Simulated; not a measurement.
**MoSi2 under a change: pressure −1 GPa**

Take MoSi$_{2}$ (space group I4/mmm, No. 139; a = 3.202 Å, c = 7.819 Å) as the base.

One thing is altered: a negative pressure, −1 GPa.

The values are results of r2SCAN (PAW; 500 eV plane waves; spin-orbit coupling left out), earlier PAW set, not measurements. Γ-centred 14×14×14 mesh, Fermi–Dirac width 0.05 eV.

The volume per atom goes up by 0.062 Å³, from 13.36 Å³ to 13.43 Å³ and the density falls by 0.03 g/cm³ (6.30 g/cm³ → 6.27 g/cm³). The shortest interatomic distance rises by 0.0025 Å to 2.578 Å and the enthalpy H = E + PV relative to the base's energy comes out as -0.08 eV/atom. The band gap is still zero.

Cost of the whole job for the changed cell (relaxation, final SCF and bands): around 80 core-seconds (rough).

Load acts through the strain it causes; cell and atoms are relaxed under it. Whether these cells are dynamically stable was not tested. The final runs are not spin-polarised.
